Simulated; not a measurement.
Consider the following.

```yaml
crystal:
  lattice:
    - [5.15492, 0.00000, 0.00000]
    - [0.00000, 5.15492, 0.00000]
    - [2.57746, -2.57746, 3.57414]
  atoms:
    - { symbol: K, position: [0.00000, 0.00000, 0.00000] }
    - { symbol: I, position: [0.50000, 0.50000, 0.00000] }
```

No spin polarisation.

Level of theory: PBE, spin-orbit coupling left out. Settings: 8×8×8 k-points, 0.05 eV Fermi–Dirac smearing.

Predict the electron mass, gap character, band gap and pressure.


- Electron mass = 0.34 mₑ (at Γ)
- Gap character = direct at Γ
- Band gap = 3.80 eV
- Pressure (mean of the normal stresses, compression positive) = -0.24 GPa

Spin-orbit coupling, missing from the scalar runs, can matter with I. The cells carry an imposed strain or load. Masses are band curvatures over ±0.01 Å⁻¹ around the edge. Whether these cells are dynamically stable was not tested. The cell was made from KI in the rock salt structure (space group Fm-3m, No. 225) by this change: biaxial strain +1.50 %, plane normal [001], relaxed out of plane.
